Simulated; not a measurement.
**Mg2Sn under a change: Sn → W**

Take Mg₂Sn (space group Fm-3m, No. 225; a = 6.7460 Å) as the base.

The change: full substitution Sn → W; the structure is relaxed again.

Calculations: plane-wave PAW DFT at the PBEsol level (unnamed code 420 eV), no spin-orbit coupling. Settings: 13×13×13 k-points, 0.05 eV Fermi–Dirac smearing, for the changed cell.

```json
{
 "volume_per_atom": "22.48 Å³ (base 25.58 Å³)",
 "density": "5.72 g/cm³ (base 3.62 g/cm³)",
 "lattice_parameter_a": "6.461 Å (base 6.746 Å)",
 "space_group": "Fm-3m (No. 225) (base Fm-3m (No. 225))",
 "shortest_interatomic_distance": "2.798 Å (base 2.921 Å)",
 "band_gap": "zero (base zero)"
}
```

Whether these cells are dynamically stable was not tested. As relaxed here, Mg2W is a hypothetical phase, not in the database extracts checked. The final runs are not spin-polarised. Mg2W has a high density of states at the Fermi level and may be magnetic at this level.
